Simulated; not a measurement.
```
CELL_PARAMETERS angstrom
      7.40173     4.27334    -0.00030
     -2.46689     4.27272    -0.00021
     -0.00013    -0.00072    13.34458
ATOMIC_POSITIONS crystal
  Al 0.99900 0.00110 0.85126
  Al 0.50099 0.49885 0.85206
  Al 0.33074 0.00145 0.18621
  Al 0.16563 0.50035 0.51637
  Al 0.83592 0.49864 0.18508
  Al 0.66764 0.99968 0.51554
  Al 0.00204 0.00000 0.34889
  Al 0.49791 0.49996 0.34959
  Ga 0.33342 0.99973 0.68726
  Al 0.16684 0.49846 0.01844
  Al 0.83330 0.50019 0.68328
  Al 0.66652 0.00155 0.01878
  Ga 0.00068 0.99881 0.14211
  Ga 0.49942 0.50128 0.14159
  Ga 0.33283 0.00036 0.47383
  Ga 0.16410 0.50186 0.81020
  Ga 0.83381 0.49970 0.47288
  Ga 0.66924 0.99796 0.80920
  Ga 0.99796 0.00070 0.64073
  Ga 0.50200 0.49928 0.64014
  Ga 0.33356 0.99845 0.97621
  Al 0.16667 0.49981 0.31296
  Ga 0.83318 0.50156 0.97618
  Ga 0.66658 0.00014 0.30710
  O  0.02081 0.66122 0.41568
  O  0.51944 0.16660 0.41832
  O  0.35296 0.65247 0.75388
  O  0.18578 0.16434 0.08677
  O  0.85233 0.16755 0.75265
  O  0.68639 0.66732 0.08673
  O  0.82478 0.13656 0.41846
  O  0.31907 0.63902 0.41562
  O  0.15019 0.14268 0.75403
  O  0.99010 0.63776 0.08595
  O  0.65731 0.63920 0.75240
  O  0.48964 0.13829 0.08756
  O  0.99020 0.36240 0.58505
  O  0.49180 0.85705 0.58227
  O  0.32349 0.36011 0.92046
  O  0.15711 0.84759 0.25364
  O  0.82352 0.86345 0.92000
  O  0.65642 0.36302 0.25258
  O  0.82382 0.80283 0.58476
  O  0.32550 0.31064 0.58250
  O  0.15693 0.80402 0.91932
  O  0.99779 0.31008 0.25376
  O  0.65777 0.30476 0.92116
  O  0.49011 0.80483 0.25246
  O  0.18138 0.83547 0.58206
  O  0.68717 0.33208 0.58518
  O  0.51963 0.83374 0.91985
  O  0.34513 0.33845 0.25412
  O  0.01871 0.33391 0.92059
  O  0.85332 0.83594 0.25219
  O  0.15867 0.20130 0.41603
  O  0.65724 0.69528 0.41799
  O  0.49751 0.20056 0.75410
  O  0.32370 0.69629 0.08585
  O  0.98980 0.69723 0.75245
  O  0.82449 0.19610 0.08766
```

The mixing enthalpy is taken against the end members in the corundum type (which need not be the stable form of Ga2O3), relaxed in the same cell and mesh.

Level of theory: PBE (plane waves to 420 eV, PAW). Scalar-relativistic, without spin–orbit coupling; PBE gaps are too small against experiment. Its k-point mesh 3×4×2, Fermi–Dirac width 0.01 eV.

Q: Give the composition and order of this alloy cell, and its volume, bond lengths, mixing enthalpy and gap.

A: A 60-atom cell of (Al,Ga)2O3 started in the corundum structure, site fractions Al 0.500, Ga 0.500, short-range order -0.67 in the first shell of the mixed sites (0 is random, a negative value favours unlike neighbours), space group P1 at the end.
```
Property                                                                                                Value
----------------------------------------------------------  -------------------------------------------------
volume per atom                                                                                       9.38 Å³
Al–O bonds                                                       1.943 Å on average, from 1.876 to 2.017 (72)
Ga–O bonds                                                       2.022 Å on average, from 1.922 to 2.154 (72)
mixing enthalpy per site of the mixed sublattice                                                       20 meV
departure of the mean lattice parameter from Vegard's line  under 0.15 %, inside the noise of the relaxations
PBE gap over the mesh and listed points off it                                                        3.67 eV
```
